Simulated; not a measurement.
A periodic model of liquid or glassy (it is in mid-quench) carbon (C100): The frame is taken from the quench, at a set temperature of 3262 K (mean kinetic temperature of the ramp that ends there 3620 K), run with the CHGNet potential and a short-range wall. The volume is set by the preparation, not predicted. It is a model cell: composition and starting density were chosen by hand, and all elements were melted together. Levels lie close to the Fermi energy in this frame, and no moments were tried. The stretch lasted under a few ps.

```yaml
crystal:
  lattice:
    - [9.36499, 0.00000, 0.00000]
    - [0.00000, 9.36499, 0.00000]
    - [0.00000, 0.00000, 9.36499]
  atoms:
    - { symbol: C, position: [0.60327, 0.58312, 0.87941] }
    - { symbol: C, position: [0.02650, 0.44143, 0.20837] }
    - { symbol: C, position: [0.18269, 0.71911, 0.94572] }
    - { symbol: C, position: [0.24244, 0.94498, 0.13515] }
    - { symbol: C, position: [0.19811, 0.06464, 0.37685] }
    - { symbol: C, position: [0.58959, 0.77167, 0.61508] }
    - { symbol: C, position: [0.05087, 0.77635, 0.40747] }
    - { symbol: C, position: [0.36466, 0.76580, 0.47152] }
    - { symbol: C, position: [0.22204, 0.12449, 0.84011] }
    - { symbol: C, position: [0.20375, 0.33987, 0.05668] }
    - { symbol: C, position: [0.09495, 0.18435, 0.23364] }
    - { symbol: C, position: [0.67510, 0.60095, 0.57679] }
    - { symbol: C, position: [0.57666, 0.17042, 0.68797] }
    - { symbol: C, position: [0.48440, 0.42242, 0.56774] }
    - { symbol: C, position: [0.21128, 0.05169, 0.54354] }
    - { symbol: C, position: [0.91066, 0.50719, 0.61108] }
    - { symbol: C, position: [0.77716, 0.92674, 0.86651] }
    - { symbol: C, position: [0.55644, 0.26889, 0.56932] }
    - { symbol: C, position: [0.32943, 0.44042, 0.58919] }
    - { symbol: C, position: [0.64788, 0.92445, 0.07797] }
    - { symbol: C, position: [0.51799, 0.29670, 0.06505] }
    - { symbol: C, position: [0.53505, 0.73536, 0.82705] }
    - { symbol: C, position: [0.94270, 0.17781, 0.85887] }
    - { symbol: C, position: [0.58302, 0.23564, 0.94505] }
    - { symbol: C, position: [0.75876, 0.51143, 0.66278] }
    - { symbol: C, position: [0.71561, 0.15558, 0.93993] }
    - { symbol: C, position: [0.57168, 0.42462, 0.07112] }
    - { symbol: C, position: [0.79845, 0.85257, 0.42808] }
    - { symbol: C, position: [0.73073, 0.18980, 0.38508] }
    - { symbol: C, position: [0.92071, 0.68759, 0.93986] }
    - { symbol: C, position: [0.18711, 0.19186, 0.99261] }
    - { symbol: C, position: [0.15245, 0.09081, 0.11772] }
    - { symbol: C, position: [0.10191, 0.21971, 0.83381] }
    - { symbol: C, position: [0.92266, 0.95683, 0.10318] }
    - { symbol: C, position: [0.52116, 0.47807, 0.42623] }
    - { symbol: C, position: [0.19477, 0.55302, 0.90247] }
    - { symbol: C, position: [0.07742, 0.83581, 0.25897] }
    - { symbol: C, position: [0.54902, 0.23105, 0.18928] }
    - { symbol: C, position: [0.43693, 0.26984, 0.27700] }
    - { symbol: C, position: [0.66173, 0.50838, 0.45465] }
    - { symbol: C, position: [0.03816, 0.44489, 0.40809] }
    - { symbol: C, position: [0.84905, 0.25996, 0.21082] }
    - { symbol: C, position: [0.50415, 0.16333, 0.80116] }
    - { symbol: C, position: [0.79219, 0.85715, 0.13222] }
    - { symbol: C, position: [0.30964, 0.85151, 0.91278] }
    - { symbol: C, position: [0.04516, 0.02397, 0.61099] }
    - { symbol: C, position: [0.79571, 0.53036, 0.25976] }
    - { symbol: C, position: [0.34651, 0.35737, 0.30834] }
    - { symbol: C, position: [0.87724, 0.80292, 0.67213] }
    - { symbol: C, position: [0.35692, 0.91736, 0.04609] }
    - { symbol: C, position: [0.04991, 0.94737, 0.16033] }
    - { symbol: C, position: [0.86710, 0.70241, 0.08736] }
    - { symbol: C, position: [0.24757, 0.70002, 0.57720] }
    - { symbol: C, position: [0.17433, 0.49462, 0.03395] }
    - { symbol: C, position: [0.01469, 0.50394, 0.73483] }
    - { symbol: C, position: [0.08145, 0.36448, 0.73760] }
    - { symbol: C, position: [0.35350, 0.07819, 0.59560] }
    - { symbol: C, position: [0.48939, 0.86636, 0.25685] }
    - { symbol: C, position: [0.04944, 0.71495, 0.15216] }
    - { symbol: C, position: [0.74941, 0.53794, 0.80915] }
    - { symbol: C, position: [0.58811, 0.16213, 0.44589] }
    - { symbol: C, position: [0.35966, 0.82820, 0.32383] }
    - { symbol: C, position: [0.28247, 0.43610, 0.44139] }
    - { symbol: C, position: [0.92371, 0.01219, 0.91951] }
    - { symbol: C, position: [0.62241, 0.55515, 0.05772] }
    - { symbol: C, position: [0.67465, 0.99781, 0.94165] }
    - { symbol: C, position: [0.72999, 0.87172, 0.29519] }
    - { symbol: C, position: [0.73769, 0.12740, 0.66030] }
    - { symbol: C, position: [0.25558, 0.41788, 0.70308] }
    - { symbol: C, position: [0.31230, 0.53561, 0.79982] }
    - { symbol: C, position: [0.81476, 0.20056, 0.51527] }
    - { symbol: C, position: [0.79907, 0.15695, 0.80668] }
    - { symbol: C, position: [0.59681, 0.94304, 0.34438] }
    - { symbol: C, position: [0.45295, 0.96073, 0.53911] }
    - { symbol: C, position: [0.71481, 0.22330, 0.23319] }
    - { symbol: C, position: [0.14098, 0.65457, 0.45298] }
    - { symbol: C, position: [0.05690, 0.92965, 0.85194] }
    - { symbol: C, position: [0.45691, 0.81941, 0.56988] }
    - { symbol: C, position: [0.98943, 0.13524, 0.50579] }
    - { symbol: C, position: [0.16204, 0.50662, 0.42642] }
    - { symbol: C, position: [0.19741, 0.95590, 0.86035] }
    - { symbol: C, position: [0.99551, 0.89909, 0.69220] }
    - { symbol: C, position: [0.79289, 0.46642, 0.39718] }
    - { symbol: C, position: [0.35938, 0.10678, 0.75799] }
    - { symbol: C, position: [0.63387, 0.79963, 0.74155] }
    - { symbol: C, position: [0.38480, 0.77552, 0.79710] }
    - { symbol: C, position: [0.76761, 0.84849, 0.75027] }
    - { symbol: C, position: [0.15739, 0.32003, 0.20009] }
    - { symbol: C, position: [0.55523, 0.00847, 0.45765] }
    - { symbol: C, position: [0.23566, 0.90548, 0.28322] }
    - { symbol: C, position: [0.89931, 0.50523, 0.87996] }
    - { symbol: C, position: [0.89567, 0.81063, 0.51405] }
    - { symbol: C, position: [0.50016, 0.88358, 0.09096] }
    - { symbol: C, position: [0.30976, 0.69186, 0.71459] }
    - { symbol: C, position: [0.86532, 0.40651, 0.22356] }
    - { symbol: C, position: [0.91745, 0.47292, 0.47523] }
    - { symbol: C, position: [0.03756, 0.77636, 0.91331] }
    - { symbol: C, position: [0.06652, 0.11832, 0.39145] }
    - { symbol: C, position: [0.73717, 0.59812, 0.13902] }
    - { symbol: C, position: [0.10059, 0.57769, 0.16667] }
```

Method: PBE-D3(BJ), scalar-relativistic without spin-orbit coupling (plane waves to 420 eV, PAW). Sampling: one k-point at (1/4, 1/4, 1/4); Fermi-Dirac width 0.1 eV; no spin polarisation. One k-point is coarse where levels lie close to the Fermi energy, as here: forces can move by some tenths of an eV/Å on a denser mesh.

Q: What static pressure (without the ions' kinetic part) does the frame have on this sampling and cutoff?

A: 6.14 GPa

Q: Give the forces on the atoms.

A: 
```
atom     Fx     Fy     Fz
----  -----  -----  -----
C1     1.65   2.42   1.09
C2     2.41  -0.17   3.96
C3    -2.68   0.25  -2.58
C4     0.17   4.35   0.33
C5     2.43  -4.87   4.62
C6    -1.24  -5.42  -7.47
C7    -1.66  -1.45   1.80
C8    -4.38  -0.81  -0.99
C9     2.44  -3.31   1.82
C10   -1.20  -0.77   0.55
C11    1.36  -0.62   1.79
C12   -3.22   0.87  -1.34
C13    7.88   2.43  -8.35
C14    0.10  -2.79  -1.73
C15    2.47  -1.13   0.43
C16   -1.14  -0.26   5.99
C17    5.56   3.43   1.84
C18   -2.19  -1.75   0.78
C19    3.78  -3.01  -6.20
C20   -1.46  -0.79  -5.65
C21    0.07   0.50  -4.52
C22    0.60  -3.90   3.19
C23    0.61  -3.59   0.82
C24   -1.15  -2.46  -4.48
C25    2.06   3.79   2.21
C26   -2.34  -2.39  -1.26
C27   -1.35   1.79  -0.75
C28   -2.32  -0.10  -4.32
C29   -2.52  -0.11   2.11
C30   -1.81  -3.33   0.24
C31    0.91   1.38  -0.24
C32   -0.67  -1.10   0.76
C33   -6.36   3.09  -2.07
C34   -3.19   0.94  -4.56
C35    1.01   0.71   2.48
C36    3.86   6.00   2.22
C37    1.91  -1.91   2.50
C38    2.49  -1.42   5.37
C39    6.48  -4.89   0.18
C40   -0.32   0.84  -1.44
C41   -0.80  -1.91  -3.87
C42    1.23   2.32  -3.63
C43   -7.14   0.02   7.64
C44   -0.96   1.38   2.44
C45   -3.96   0.51  -1.59
C46    1.94   0.40  -1.86
C47   -1.92  -0.20  -0.76
C48   -7.42   5.04   5.19
C49    6.23   2.29  -4.97
C50    3.12  -2.27  -2.43
C51   -2.82   2.92  -1.93
C52   -2.91   1.40  -0.07
C53    1.59   1.90  -3.74
C54   -0.01  -2.39   1.35
C55   -5.65  -3.53   1.99
C56    6.83  -0.76   0.22
C57   -3.45  -2.95   3.96
C58   -0.76   0.73   0.06
C59   -0.76  -1.94   2.06
C60   -0.55  -0.93   3.03
C61   -0.10   2.60   1.46
C62    0.23  -1.41   3.26
C63    3.96  -3.74  -1.64
C64    1.33  -0.82   1.05
C65    0.85   1.43  -2.74
C66    0.28   2.13   4.01
C67    2.77   1.38   3.54
C68    0.49   4.53   1.51
C69   -2.66   0.67   4.48
C70   -4.46  -0.70  -0.51
C71    2.67  -4.68   0.39
C72    1.82   2.57  -3.36
C73    2.20  -7.92  -9.25
C74   -2.71   6.09   2.45
C75   -4.56  -3.37   3.18
C76    0.84   2.55   3.12
C77   -5.92  -4.66   0.67
C78    3.83  -2.34   0.52
C79   -6.94  -0.49   3.72
C80   -2.33   4.46  -0.44
C81    1.96   4.24  -0.41
C82    2.93   3.76   0.30
C83   -2.82   2.75  -1.94
C84    2.21   3.74  -0.63
C85   -0.30   1.15   2.82
C86    4.08   3.27   3.80
C87   -0.58  -1.76   2.83
C88   -3.60   2.15   0.53
C89    0.68   7.03   1.93
C90   -0.45   0.58  -0.79
C91   -0.58   5.61  -2.45
C92    1.86  -1.93  -0.34
C93    1.09   0.42   6.52
C94   -3.96  -6.83  -3.24
C95    7.02  -2.51  -3.06
C96    1.13  -1.29  -1.04
C97    4.33  -0.55  -0.21
C98   -0.71   3.03  -8.47
C99    2.20   1.96  -0.34
C100   1.04  -5.58  -3.50
```
(forces in eV/Å)
